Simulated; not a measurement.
**Computed paths: Ti vacancy in TiPt3 (Pm-3m), neutral cell**

Consider Ti vacancy in TiPt3 (Pm-3m), neutral cell. Level of theory: PBE, PAW (plane waves to 420 eV).

Cell of 32 host sites held at the relaxed PBE lattice; a 2×2×2 k-point mesh shifted by half a step; Fermi-Dirac width 0.10 eV, spin-restricted; finite-size errors left in. No zero-point or tunnelling terms. Spin-orbit coupling is left out. Forms of the defect that were not tried may lie lower.

Barriers: single points on a 4×4×4 k-point mesh shifted by half a step at the bands' geometries (they differ from the bands' own by up to 0.14 eV, and are uncertain by about as much).

```csv
Route,Start site over the lowest site run (eV),Hop (Å),Forward barrier (eV),Backward barrier (eV),Neighbours at the start,Neighbours at the saddle,Saddle order,"Forward, on the band's own sampling (eV)"
one Pt neighbour of the other sublattice jumps into the vacancy and becomes an antisite,0.00,2.64,2.51,0.51,"6 Pt at 2.79, 2 Pt at 2.80; 3 Ti at 2.79 Å","4 Pt at 2.63, 2 Pt at 2.95, 4 Pt at 3.40; 2 Ti at 3.19 Å","not checked, on a symmetry element",2.54
```

Paths come from climbing-image nudged elastic band runs.  A band can be held on a symmetry element, so unchecked saddle points there may be too high.
